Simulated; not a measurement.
**Smallest direct gap on the k points sampled of SiS2 (Ibam, No. 72) at several levels of theory**

No measured gap is used here.

```
level (code)            value (eV)  cell (Å³/atom)
----------------------  ----------  --------------
LDA                  2.58           22.82
PBE                     …           32.82
revPBE               3.70           47.96
PBEsol-D3(BJ)           …           22.05
r²SCAN-D4            3.51           24.60
r²SCAN0              5.16           24.87
G0W0@PBEsol          4.99           24.57
```

### Question
What belongs in the gaps?

### Answer

- PBE, value (eV): 3.43
- PBEsol-D3(BJ), value (eV): 2.73

At these levels the smallest gap is indirect and lower: LDA 2.46, PBE 3.09, revPBE 3.33, PBEsol-D3(BJ) 2.40, r²SCAN-D4 3.16, r²SCAN0 4.81, G0W0@PBEsol 4.63 eV. Computed values are for a static lattice.  PBE, revPBE: the cell is far larger than the published one, since these functionals lack the dispersion forces that hold the chains of SiS2 together; their gaps are those of chains drifted apart. Values are at the level's own equilibrium cell; r²SCAN0 at a fixed cell, not relaxed at this level and not confirmed as the measured one; G0W0@PBEsol at the measured cell. Cutoffs and k meshes differ between the levels. The program's density-functional and Hartree–Fock values are scalar-relativistic unless marked +SOC, with PAW data made under PBE.
